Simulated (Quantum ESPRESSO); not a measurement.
Quick settings and what they miss: FeO (Fm-3m, 4 atoms in the cell)

Self-consistent single point.

```yaml
crystal:
  lattice:
    - [4.29363, 2.14681, 2.14681]
    - [2.14681, 4.29363, 2.14681]
    - [2.14681, 2.14681, 4.29363]
  atoms:
    - { symbol: Fe, position: [0.00000, 0.00000, 0.00000], spin: 4.0 }
    - { symbol: Fe, position: [0.50000, 0.50000, 0.50000], spin: -4.0 }
    - { symbol: O, position: [0.25000, 0.25000, 0.25000] }
    - { symbol: O, position: [0.75000, 0.75000, 0.75000] }
```
(The spins are starting values, not results.)

Level of theory: revPBE+U, PSlibrary PAW (PBE) pseudopotentials (plane waves; Quantum ESPRESSO).

Base settings: ecutwfc = 55 Ry; ecutrho = 330 Ry; occupations = smearing; smearing = gauss; degauss = 0.00147 Ry; nspin = 2; input_dft = revpbe; K_POINTS = automatic 7 7 7 0 0 0; HUBBARD = ortho-atomic; U Fe1-3d 5.3; U Fe2-3d 5.3 eV; conv_thr = 1e-10 Ry; mixing_beta = 0.4.

Tight run (finer mesh or higher cutoff; not a proven limit): ecutwfc: 55 Ry → 77 Ry; ecutrho: 330 Ry → 462 Ry; conv_thr: 1e-10 Ry → 7.3e-11 Ry; K_POINTS: automatic 7 7 7 0 0 0 → automatic 10 10 10 0 0 0. It gave Fermi level (on the code's own zero) 12.05 eV; pressure 12.84 GPa; largest force (vector length) 0.759 eV/Å; size of the cell's spin moment 0.42 μB; site moments (μB, in the program's spheres or projections) Fe 3.62, Fe -3.30, O 0.06, O 0.06; Hubbard energy 4.203 eV.

Quick runs, as changes from the base:
- A: the base itself
- B: ecutwfc: 55 Ry → 28 Ry; ecutrho: 330 Ry → 168 Ry; K_POINTS: automatic 7 7 7 0 0 0 → automatic 8 8 8 0 0 0

The count of work is k-points × plane waves × bands × iterations; it is no time. Core times come from one kind of shared machine and are given to one figure; runs under 30 s give none.

The starting cell has typed, rounded lattice constants, without a prior relaxation at this level. Its lattice was rescaled by a random factor within 2.5 % of one. The magnetic order is the one reached from the typed start; others were not searched systematically. With U several self-consistent states can exist, and two appear here. The tight run and A ended with unequal Fe moments, a net moment and large forces on O, though the two Fe sites are equivalent in the rocksalt structure. B ended as a compensated antiferromagnet (Fe 3.48 and -3.48 μB) with forces near zero. B's misses therefore mix the coarse settings with a change of state, and its force miss is no measure of the cutoff alone. In the base run, with a pressure of about 13 GPa the cell is away from its equilibrium volume at this level.

| run | energy less tight (meV/atom) | pressure less tight (GPa) | largest miss in a force vector (eV/Å) | size of the net moment less tight (μB/atom) | count of work / tight | core time / tight (rough) |
|---|---|---|---|---|---|---|
| A | 8.2 | -0.19 | 0.035 | 0.01 | 0.21 | 0.3 |
| B | 948.4 | -70.56 | 0.759 | -0.10 | 0.11 | 0.2 |

Among the runs at the tight run's level, the energy misses run from 8.2 to 948.4 meV/atom.

Left out of this page: 4 runs of the series outside the window shown, repeating another row's setting, or not comparable.
